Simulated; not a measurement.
CrO2 (0 0 1) on rock-salt MgO (0 0 1) (film strained to the substrate, started from cuts of the bulks and a machine-learned relaxation; started ferromagnetic)

A periodic stack without vacuum, CrO2 (0 0 1) on rock-salt MgO (0 0 1) (film strained to the substrate, started from cuts of the bulks and a machine-learned relaxation; started ferromagnetic): substrate slab Mg16O16, film Cr8O16, surface cells [[0, -1], [2, 1]] and [[0, 1], [-1, 0]], film strained by -4.3 and -4.3 %, outermost planes MgO/MgO and CrO/CrO as cut, which need not be the usual terminations and can put a slab off its formula.

The start was prepared with a machine-learned potential, and the result is one local minimum, with the in-plane cell held and forces under 0.04 eV/Å; the film can end far from its bulk form.

Computed with PBE (plane waves to 420 eV, PAW). Spin–orbit coupling is left out; PBE gaps are too small against experiment. Its k-point mesh 6×6×1, Fermi–Dirac width 0.05 eV.

* **interface area**: 18.1 Å²
* **period**: 29.95 Å
* **gaps between the outermost planes at the two interfaces**: 2.14 and 1.83 Å
* **Mg–O contacts across the interfaces within 1.22 times the sum of covalent radii**: 4, mean 2.14 Å
* **Cr–Mg contacts across the interfaces within 1.22 times the sum of covalent radii**: 4, mean 2.93 Å
* **Cr–O contacts across the interfaces within 1.22 times the sum of covalent radii**: 1, mean 2.16 Å
* **hole barrier (PBE, at the middle of a substrate layer that carries a field)**: 0.63 eV
* **electron barrier (PBE, at the middle of a substrate layer that carries a field)**: 3.83 eV
* **slope of the mean potential energy in the substrate**: +6.7 MV/cm × e

```yaml
crystal:
  lattice:
    - [4.25267, -0.00062, 0.10200]
    - [-0.00107, 4.25294, 0.07744]
    - [1.81787, 1.98736, 30.03890]
  atoms:
    - { symbol: Mg, position: [0.05368, 0.94058, 0.10750] }
    - { symbol: Mg, position: [0.55789, 0.44479, 0.10896] }
    - { symbol: Mg, position: [0.59012, 0.99672, 0.03540] }
    - { symbol: Mg, position: [0.10993, 0.47695, 0.03539] }
    - { symbol: Mg, position: [0.97069, 0.85770, 0.25025] }
    - { symbol: Mg, position: [0.47091, 0.35791, 0.25036] }
    - { symbol: Mg, position: [0.51266, 0.90098, 0.17919] }
    - { symbol: Mg, position: [0.01403, 0.39961, 0.17919] }
    - { symbol: Mg, position: [0.88650, 0.77361, 0.39244] }
    - { symbol: Mg, position: [0.38513, 0.27224, 0.39245] }
    - { symbol: Mg, position: [0.42844, 0.81521, 0.32138] }
    - { symbol: Mg, position: [0.92815, 0.31551, 0.32138] }
    - { symbol: Mg, position: [0.80943, 0.69665, 0.53450] }
    - { symbol: Mg, position: [0.29246, 0.17968, 0.53448] }
    - { symbol: Mg, position: [0.34589, 0.72784, 0.46360] }
    - { symbol: Mg, position: [0.84067, 0.23306, 0.46360] }
    - { symbol: O, position: [0.55397, 0.94583, 0.10687] }
    - { symbol: O, position: [0.05895, 0.44085, 0.10687] }
    - { symbol: O, position: [0.08732, 0.97414, 0.03980] }
    - { symbol: O, position: [0.61354, 0.50034, 0.02744] }
    - { symbol: O, position: [0.47125, 0.85851, 0.24934] }
    - { symbol: O, position: [0.97151, 0.35824, 0.24934] }
    - { symbol: O, position: [0.01322, 0.90015, 0.17830] }
    - { symbol: O, position: [0.51454, 0.40148, 0.17826] }
    - { symbol: O, position: [0.38704, 0.77283, 0.39149] }
    - { symbol: O, position: [0.88572, 0.27415, 0.39149] }
    - { symbol: O, position: [0.92900, 0.81605, 0.32042] }
    - { symbol: O, position: [0.42874, 0.31579, 0.32043] }
    - { symbol: O, position: [0.30961, 0.68013, 0.53401] }
    - { symbol: O, position: [0.79289, 0.19681, 0.53405] }
    - { symbol: O, position: [0.84638, 0.73355, 0.46252] }
    - { symbol: O, position: [0.34151, 0.22867, 0.46251] }
    - { symbol: Cr, position: [0.50036, 0.38674, 0.61965], spin: 2.0 }
    - { symbol: Cr, position: [0.97799, 0.86449, 0.65705], spin: 2.0 }
    - { symbol: O, position: [0.66982, 0.16593, 0.66274] }
    - { symbol: O, position: [0.27946, 0.55635, 0.66273] }
    - { symbol: O, position: [0.22850, 0.11519, 0.60603] }
    - { symbol: O, position: [0.78817, 0.67482, 0.60603] }
    - { symbol: Cr, position: [0.44289, 0.32948, 0.71574], spin: 2.0 }
    - { symbol: Cr, position: [0.91587, 0.80249, 0.76068], spin: 2.0 }
    - { symbol: O, position: [0.60998, 0.10588, 0.76340] }
    - { symbol: O, position: [0.21930, 0.49664, 0.76340] }
    - { symbol: O, position: [0.14164, 0.02823, 0.71071] }
    - { symbol: O, position: [0.75027, 0.63680, 0.71071] }
    - { symbol: Cr, position: [0.38398, 0.27063, 0.81538], spin: 2.0 }
    - { symbol: Cr, position: [0.85865, 0.74535, 0.86137], spin: 2.0 }
    - { symbol: O, position: [0.54643, 0.04237, 0.86475] }
    - { symbol: O, position: [0.15571, 0.43316, 0.86475] }
    - { symbol: O, position: [0.08087, 0.96756, 0.81264] }
    - { symbol: O, position: [0.69000, 0.57662, 0.81273] }
    - { symbol: Cr, position: [0.31463, 0.20137, 0.91778], spin: 2.0 }
    - { symbol: Cr, position: [0.76914, 0.65591, 0.95916], spin: 2.0 }
    - { symbol: O, position: [0.52819, 0.98738, 0.96631] }
    - { symbol: O, position: [0.10063, 0.41501, 0.96631] }
    - { symbol: O, position: [0.01419, 0.90097, 0.91402] }
    - { symbol: O, position: [0.62417, 0.51087, 0.91222] }
```
